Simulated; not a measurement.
Structures of equal composition on the (100) surface of rock-salt TiN: W on all Ti sites of the second plane; W on all Ti sites of the top plane. The slabs share one bottom face, and each structure is named by its start. These are constructed structures in small cells; real faces may alloy, dewet or reconstruct in larger ones, and not all known structures of the face are among them. Slabs of about 13 Å with all that they carry, Fermi-Dirac smearing of 0.1 eV. Bottom of the slabs: a bare face, its two planes held. Relaxed from the named starts with such symmetry as they have, on meshes of like density; energies extrapolated to zero smearing; no spin-orbit coupling, no U. Spin-polarised runs, if any, are marked in brackets, and their order is one that fits the cell; the others ran without spin.

Host crystal: rock-salt TiN, a metal or without a clear band gap (PBE).

Method: PBE (plane waves to 420 eV, PAW).

Q: Rank these by energy per 1x1 cell (lowest first), as PBE gives it.

A: W on all Ti sites of the top plane (0.000 eV), W on all Ti sites of the second plane (0.253 eV)
